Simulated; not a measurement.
Here is the system:

```
CELL_PARAMETERS angstrom
      2.59522     0.00000     0.00000
     -1.29761     2.24752     0.00000
      0.00000     0.00000     5.79673
ATOMIC_POSITIONS crystal
  B  0.50000 0.50000 0.16667
  B  0.50000 0.00000 0.50000
  B  0.00000 0.50000 0.83333
  N  0.50000 0.50000 0.66667
  N  0.50000 0.00000 0.00000
  N  0.00000 0.50000 0.33333
```

No spin polarisation.

Electron doping at 2.0×10^21 cm⁻³ (0.0676 per cell), with a uniform compensating background at fixed cell and a 300 K Fermi–Dirac width.

Computed with PBEsol/PAW, without spin-orbit coupling. k-mesh 20×20×8 (Γ-centred); smearing 0.0259 eV (Fermi–Dirac).

**Question.** What Fermi level relative to the doped band's edge (positive inside the band; to 0.05 eV) does the calculation give?

**Answer.** +0.40 eV.

**Question.** Estimate the gap between the host's bands.

**Answer.** 3.59 eV.

Carriers are added with a uniform compensating background; total energy and stress of such cells depend on the potential's zero and are not compared; many-body gap narrowing is missing at this level. Whether these cells are dynamically stable was not tested. The cell was made from BN (space group P6_422, No. 181; a hypothetical phase, not in the database extracts checked) by this change: electrons 2.0×10^21 cm⁻³.
